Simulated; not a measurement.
System: rock-salt LaN. Method: rVV10 (plane waves, PAW).

Settings: plane-wave cutoff 520 eV, 12×12×12 k mesh, Fermi–Dirac smearing 0.01 eV, scalar-relativistic PAW data made under PBE.

The cell is scaled about its equilibrium volume:

```json
[
 {"V (Å³/atom)": "17.897", "P (GPa)": "8.56", "smallest gap on the k mesh (eV)": "0.000"},
 {"V (Å³/atom)": "18.278", "P (GPa)": "5.40", "smallest gap on the k mesh (eV)": "0.002"},
 {"V (Å³/atom)": "18.658", "P (GPa)": "2.59", "smallest gap on the k mesh (eV)": "0.073"},
 {"V (Å³/atom)": "19.039", "P (GPa)": "0.02", "smallest gap on the k mesh (eV)": "0.023"},
 {"V (Å³/atom)": "19.420", "P (GPa)": "-2.32", "smallest gap on the k mesh (eV)": "0.118"},
 {"V (Å³/atom)": "19.801", "P (GPa)": "-4.45", "smallest gap on the k mesh (eV)": "0.206"},
 {"V (Å³/atom)": "20.181", "P (GPa)": "-6.36", "smallest gap on the k mesh (eV)": "0.289"}
]
```

Spin–orbit coupling is not included; it can close the smallest gap of 0.02 eV.

The program is a first-principles code.
